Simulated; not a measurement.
Base system: BeSe in the zinc blende structure (space group F-43m, No. 216; a = 5.1289 Å).

Modification: a hydrostatic pressure of 5 GPa.

Levels (PAW): PBEsol (420 eV, no spin-orbit coupling); r2SCAN (500 eV, without spin-orbit coupling); HSE06 (420 eV, no SOC).

One geometry, relaxed with PBEsol, under each level:

Notes on the quantities. hole mass: degenerate bands, along [100].

```json
[
 {"level": "PBEsol", "band gap": "2.34 eV", "lowest conduction level above the VBM at special points": "X 2.34 eV; U 3.57 eV; K 3.57 eV; L 4.50 eV", "electron mass": "0.82 mₑ along k, 0.25 mₑ across (at X)", "hole mass": "0.24, 0.43, 0.43 mₑ (at Γ)", "pressure": "5.01 GPa"},
 {"level": "r2SCAN", "band gap": "2.95 eV", "lowest conduction level above the VBM at special points": "X 2.95 eV; U 4.18 eV; K 4.18 eV; L 5.19 eV", "electron mass": "0.81 mₑ along k, 0.25 mₑ across (at X)", "hole mass": "0.26, 0.44, 0.44 mₑ (at Γ)", "pressure": "6.99 GPa"},
 {"level": "HSE06", "band gap": "3.31 eV", "lowest conduction level above the VBM at special points": "X 3.31 eV; U 4.58 eV; K 4.58 eV; Γ 5.98 eV", "electron mass": "–", "hole mass": "–", "pressure": "–"}
]
```

Single points use the geometry relaxed with PBEsol. Their cutoffs differ, which shifts pressures a little. HSE06 was sampled on its mesh, a few special points and the semilocal edge points, so its gap is an upper bound. Load acts through the strain it causes; cell and atoms are relaxed under it. Effective masses come from finite differences of ±0.01 Å⁻¹. Along k means along the line from Γ to the band edge. Stability against distortions was not tested. Competing high-pressure phases were not computed.
